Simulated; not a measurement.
Cell and atoms of amorphous Si₄₅N₆₀:

```
CELL_PARAMETERS angstrom
     10.57939    -0.25028     0.01403
     -0.25028    10.42123     0.09259
      0.01403     0.09259    10.96599
ATOMIC_POSITIONS crystal
  Si 0.81218 0.04059 0.06832
  Si 0.45049 0.96095 0.82648
  Si 0.51538 0.76699 0.40671
  Si 0.97663 0.74608 0.40599
  Si 0.68855 0.49944 0.04526
  Si 0.17245 0.92831 0.43929
  Si 0.44884 0.18373 0.69518
  Si 0.89923 0.20407 0.65584
  Si 0.95666 0.52025 0.99679
  Si 0.95734 0.63697 0.77774
  Si 0.06498 0.91189 0.71176
  Si 0.42603 0.65334 0.68507
  Si 0.28546 0.29420 0.01131
  Si 0.75156 0.68630 0.46985
  Si 0.64983 0.17146 0.88791
  Si 0.96583 0.97904 0.24183
  Si 0.53593 0.26396 0.42779
  Si 0.65821 0.02587 0.31508
  Si 0.21315 0.52491 0.82651
  Si 0.39606 0.93793 0.25353
  Si 0.89803 0.38080 0.23071
  Si 0.16110 0.14985 0.81683
  Si 0.79359 0.39983 0.79781
  Si 0.30912 0.84237 0.00613
  Si 0.10641 0.00362 0.99912
  Si 0.15005 0.66126 0.59692
  Si 0.25069 0.14813 0.35651
  Si 0.47890 0.08205 0.07665
  Si 0.80448 0.74646 0.99492
  Si 0.16836 0.15516 0.60333
  Si 0.61245 0.51915 0.29896
  Si 0.07044 0.73874 0.13894
  Si 0.36063 0.64467 0.18988
  Si 0.92726 0.49633 0.55655
  Si 0.57599 0.44500 0.59104
  Si 0.08075 0.37065 0.46043
  Si 0.13023 0.46296 0.19332
  Si 0.49069 0.41681 0.82759
  Si 0.82465 0.94522 0.57773
  Si 0.39740 0.34577 0.20493
  Si 0.79093 0.88484 0.79925
  Si 0.67591 0.62864 0.74428
  Si 0.52407 0.65109 0.96477
  Si 0.55057 0.90920 0.59034
  Si 0.81980 0.21454 0.42031
  N  0.10018 0.03181 0.32756
  N  0.40446 0.77202 0.28946
  N  0.81155 0.71092 0.82368
  N  0.79195 0.90750 0.95729
  N  0.66038 0.17312 0.38908
  N  0.59233 0.91837 0.43417
  N  0.14235 0.98776 0.58474
  N  0.06360 0.55384 0.87656
  N  0.44517 0.49084 0.67495
  N  0.63677 0.67377 0.35585
  N  0.34984 0.97047 0.10193
  N  0.65122 0.45633 0.75472
  N  0.53592 0.02562 0.21572
  N  0.24586 0.36301 0.15123
  N  0.69203 0.89585 0.66972
  N  0.79388 0.98945 0.22948
  N  0.54084 0.03771 0.93168
  N  0.97771 0.02956 0.08963
  N  0.53807 0.69709 0.80731
  N  0.13480 0.76127 0.46250
  N  0.89010 0.50458 0.70684
  N  0.85130 0.82888 0.47427
  N  0.33032 0.86644 0.85616
  N  0.66892 0.66973 0.04271
  N  0.09512 0.50562 0.55808
  N  0.18347 0.17050 0.96873
  N  0.59721 0.42399 0.42948
  N  0.45725 0.76380 0.56355
  N  0.81216 0.46242 0.94374
  N  0.88735 0.60141 0.44182
  N  0.99242 0.80785 0.25987
  N  0.18719 0.62228 0.17956
  N  0.67455 0.61795 0.59125
  N  0.04505 0.74315 0.69063
  N  0.48069 0.01980 0.68193
  N  0.73128 0.46018 0.19714
  N  0.26309 0.63596 0.71438
  N  0.73646 0.16845 0.01509
  N  0.42697 0.24203 0.08029
  N  0.39307 0.70279 0.04182
  N  0.91295 0.33056 0.52544
  N  0.10921 0.99089 0.84236
  N  0.04571 0.43092 0.32233
  N  0.39522 0.25077 0.33557
  N  0.93769 0.67489 0.05230
  N  0.05465 0.20797 0.70459
  N  0.31977 0.99781 0.38588
  N  0.28526 0.17938 0.71183
  N  0.14980 0.84710 0.04551
  N  0.51705 0.25259 0.82608
  N  0.99854 0.42014 0.10644
  N  0.45598 0.50890 0.22920
  N  0.17721 0.24126 0.46905
  N  0.85201 0.10270 0.53593
  N  0.51768 0.27250 0.58172
  N  0.54076 0.48369 0.96856
  N  0.88308 0.23360 0.28410
  N  0.78978 0.23811 0.76814
  N  0.91057 0.95115 0.71222
  N  0.30638 0.41291 0.88731
```

Methods: PBE, scalar-relativistic without spin-orbit coupling; r2SCAN, scalar-relativistic without spin-orbit coupling; HSE06, scalar-relativistic without spin-orbit coupling. Neutral PBE cell, which sets geometry, pressure and energy: sampling: a 2×2×2 Γ-centred mesh; Fermi-Dirac width 0.02 eV; no spin polarisation. Exact exchange is cut at the faces of this 10 Å cell, which leaves hybrid gaps a finite-size error.

The cell was made by melting and quenching with the CHGNet potential and then relaxed with DFT. N atoms were pushed apart under 1.9 Å during the dynamics, to hinder bonds among them. The hot cell started wider than the set density and was brought back towards it in steps. It is the lowest in DFT energy of 2 quenches. It is a model cell: composition and starting density were chosen by hand, and all elements were melted together. No dispersion term was used. A short ab initio anneal came between quench and relaxation. Its density started from a set value of 2.89 and ended at 2.89 g/cm³. The quench (nominally 300 K/ps over its main leg) was far faster than any real one, so the model tends to hold more defects than a real film. A cell of this size samples the disorder only roughly. The volume was held where the preparation left it and the shape relaxed.

**Question.** Give the pressure, the energy against reference phases and the spacing of the highest filled and lowest empty levels.

**Answer.** 
- Pressure on a 2×2×2 Γ-centred mesh: -1.39 GPa
- Largest force and stress component on that mesh (the relaxation ran on the zone centre alone): 0.08 eV/Å and 1.4 GPa
- Energy relative to beta Si3N4 (lowest mix at this level among the phases computed, not always the ambient ones): 0.374 eV/atom
- Gap between localised states on a 2×2×2 Γ-centred mesh (PBE): 1.23 eV
- Gap between localised states at the zone centre (PBE): 1.23 eV
- Gap between localised states at the zone centre (r2SCAN): 1.58 eV
- Gap between localised states at the zone centre (HSE06): 2.49 eV
- Distance between the nearest levels spread over more than a fifth of the atoms or a third of the atoms of their main element (six at least) (PBE, zone centre): 3.03 eV

**Question.** At PBE and the zone centre, how localised are the states just below and above the Fermi level (participation number: the atoms over which a state spreads)?

**Answer.** The highest filled state is spread over 3.6 atoms' worth, largest on N102, with weights by element (charge in smoothed Voronoi cells) N 0.90, Si 0.10. The lowest empty state is spread over 6.0 atoms' worth, largest on Si27, with weights by element (charge in smoothed Voronoi cells) Si 0.55, N 0.45.

At PBE the levels at both edges of the gap are localised (band-tail or defect states), and the nearest spread-out levels lie 3.0 eV apart at the zone centre.

Neighbours within Si-Si 2.60 Å, Si-N 2.18 Å, N-N 1.70 Å count as bonded. Two cations that share two anions don't count as bonded, nor two that share one unless they lie closer than Si-Si 2.38 Å.

A PBE run started with 1 μB on atoms that lack a bond or may hold spare charge lost its moments; other starts weren't tried.
